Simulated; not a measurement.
Start from MgSe in the rock salt structure (space group Fm-3m, No. 225; a = 5.4496 Å). Axes: x, y, z lie along the cube axes.

Structures relaxed with plane-wave PAW DFT at the PBEsol level (unnamed code 420 eV), no spin-orbit coupling.

Base:

Simulated powder pattern, Cu Kα1, λ = 1.54056 Å (kinematic, ideal powder, no thermal factors, no anomalous dispersion; the 14 strongest lines at most, above 2 %, up to 2θ = 90°):

```json
[
 {"2θ (°)": "28.34", "I/Imax (%)": "51", "hkl": "(111)"},
 {"2θ (°)": "32.84", "I/Imax (%)": "100", "hkl": "(200)"},
 {"2θ (°)": "47.13", "I/Imax (%)": "71", "hkl": "(220)"},
 {"2θ (°)": "55.91", "I/Imax (%)": "23", "hkl": "(311)"},
 {"2θ (°)": "58.63", "I/Imax (%)": "24", "hkl": "(222)"},
 {"2θ (°)": "68.86", "I/Imax (%)": "11", "hkl": "(400)"},
 {"2θ (°)": "76.07", "I/Imax (%)": "9.5", "hkl": "(331)"},
 {"2θ (°)": "78.41", "I/Imax (%)": "31", "hkl": "(420)"},
 {"2θ (°)": "87.65", "I/Imax (%)": "23", "hkl": "(422)"}
]
```

Modification: biaxial strain +0.83 %, plane normal [111], relaxed out of plane (Cartesian); in-plane vectors clamped, the third vector and the atoms free.

After the change:

Simulated powder pattern, Cu Kα1, λ = 1.54056 Å (kinematic, ideal powder, no thermal factors, no anomalous dispersion; the 14 strongest lines at most, above 2 %, up to 2θ = 90°):

```
2θ (°)  I/Imax (%)       hkl
------  ----------  --------
28.15           39  (1 1 -1)
28.48           13     (111)
32.71          100     (200)
46.72           36  (2 0 -2)
47.16           35     (220)
55.63           11  (3 1 -1)
58.20           19  (2 2 -2)
58.95          5.9     (222)
68.56           11     (400)
77.73           16  (4 0 -2)
78.38           15     (420)
86.75          5.9  (2 2 -4)
87.07           12  (4 2 -2)
88.03          5.7     (422)
```

The indices refer to the base's conventional cell; one index is shown for lines that coincide. The space group is now R-3m (No. 166).

No phonon test of stability was made.
